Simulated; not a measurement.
A structure of Hf-slab on GaN-ML (a run towards one local minimum of the spacing) (facing Hf atop N, held by symmetry; GaN-ML a predicted or substrate-bound sheet, here free; layers strained to one cell) off equilibrium:

```
CELL_PARAMETERS angstrom
      3.20705     0.00000     0.00000
     -1.60352     2.77738     0.00000
      0.00000     0.00000    28.60000
ATOMIC_POSITIONS crystal
  Ga 0.33333 0.66667 0.31469
  N  0.66666 0.33333 0.31469
  Hf 0.66666 0.33333 0.42308
  Hf 0.00000 0.00000 0.51049
  Hf 0.66666 0.33333 0.59790
  Hf 0.00000 0.00000 0.68531
```

Calculation: PBE+D3(BJ) (plane waves to 420 eV, PAW). Scalar-relativistic, without spin–orbit coupling. Its k-point mesh 15×15×1, Fermi–Dirac width 0.05 eV. A dipole correction is on.

Problem. What forces act on the atoms (eV/Å, in the order given)?

Solution. 
```json
[
 {"atom": "Ga1", "Fx": "0.000", "Fy": "0.000", "Fz": "0.838"},
 {"atom": "N2", "Fx": "0.000", "Fy": "0.000", "Fz": "-0.113"},
 {"atom": "Hf3", "Fx": "0.000", "Fy": "0.000", "Fz": "-0.353"},
 {"atom": "Hf4", "Fx": "0.000", "Fy": "0.000", "Fz": "-0.609"},
 {"atom": "Hf5", "Fx": "0.000", "Fy": "0.000", "Fz": "0.828"},
 {"atom": "Hf6", "Fx": "0.000", "Fy": "0.000", "Fz": "-0.592"}
]
```
